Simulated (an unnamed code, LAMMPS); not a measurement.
## Si well of 12 atomic layers along [001] in random Si0.5Ge0.5, interfaces one step of a layer

Cell 16.85 × 16.85 × 49.78 Å, Si431Ge217, 648 atoms. Prepared with Tersoff's 1989 multicomponent potential (SiCGe.tersoff) (LAMMPS): minimisation of the atomic positions in this fixed cell, which leaves it under tension (pressure -3.6 GPa). 

That structure was relaxed on in the same fixed cell with PBE, support functions at accuracy medium on the grid of 370 eV in the unnamed code. Basis: localised support functions (accuracy medium) on a full density matrix. k-points: zone centre alone; occupations: Fermi-Dirac, 0.010 eV; spin polarisation not allowed. Scalar-relativistic, no spin-orbit coupling.

### Question
What does DFT change in the classical structure at fixed cell?

### Answer
The energy falls by 0.4 meV an atom over 3 steps; atoms move by 0.013 Å root mean square, 0.04 Å at most.
| quantity | classical minimum | after DFT steps |
|---|---|---|
| 4-fold atoms (%) | 100.0 | 100.0 |
| spread of bond angles (°) | 1.2 | 1.4 |
